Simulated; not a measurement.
Consider BP in the zinc blende structure (space group F-43m, No. 216; a = 4.548 Å). Axes: x, y, z lie along the cube axes.

Computed with PBE (PAW; 420 eV plane waves; scalar-relativistic without spin-orbit coupling), earlier PAW set.

Base values:

| Quantity | Value |
|---|---|
| Smallest direct gap | 3.39 eV |
| Band gap | 1.25 eV |

It is then changed as follows: the cell is compressed by 2.66 % along x with no lateral relaxation, atoms relaxed at fixed cell.

Q: What happens to the smallest direct gap, band gap and stress?

A: The smallest direct gap drops by 0.23 eV, from 3.39 eV to 3.16 eV; the band gap falls by 0.44 eV (1.25 eV → 0.81 eV); the stress (xx, yy, zz, yz, xz, xy; compression positive) is (9.29, 2.23, 2.23, 0.00, 0.00, 0.00) GPa.

The cells carry an imposed strain or load. Whether these cells are dynamically stable was not tested.
